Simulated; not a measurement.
A computed series for ZnTe: alloy series

Start from ZnTe in the zinc blende structure (space group F-43m, No. 216).

```
ZnTe
1.0
    0.00000     3.05670     3.05670
    3.05670     0.00000     3.05670
    3.05670     3.05670     0.00000
Te Zn
1 1
Direct
  0.75000   0.75000   0.75000
  0.00000   0.00000   0.00000
```

The other end (x = 1) is CdTe in the zinc blende structure (space group F-43m, No. 216): 35.25 Å³/atom, gap 1.17 eV (both with r2SCAN).

Cd replaces a fraction x of Zn; each row is one arrangement (x, atoms in the cell, starting space group or random), fully relaxed.

Levels (PAW): r2SCAN (500 eV, no spin-orbit coupling); HSE06 (420 eV, spin-orbit coupling left out).

Band gaps by level, all at the geometries relaxed with r2SCAN:

```json
[
 {"case": "base", "r2SCAN": "1.79 eV", "HSE06": "2.24 eV"},
 {"case": "x(Cd) = 0.25, 8 atoms, Cm", "r2SCAN": "1.49 eV", "HSE06": "1.91 eV"},
 {"case": "x(Cd) = 0.333, 6 atoms, P3m1", "r2SCAN": "1.34 eV", "HSE06": "1.76 eV"}
]
```

Single points use the geometry relaxed with r2SCAN. Each cell is one ordered arrangement of few atoms, which overstates ordering effects compared with a random alloy. Spin-orbit coupling, missing from the scalar runs, can matter with Te. No phonon test of stability was made.
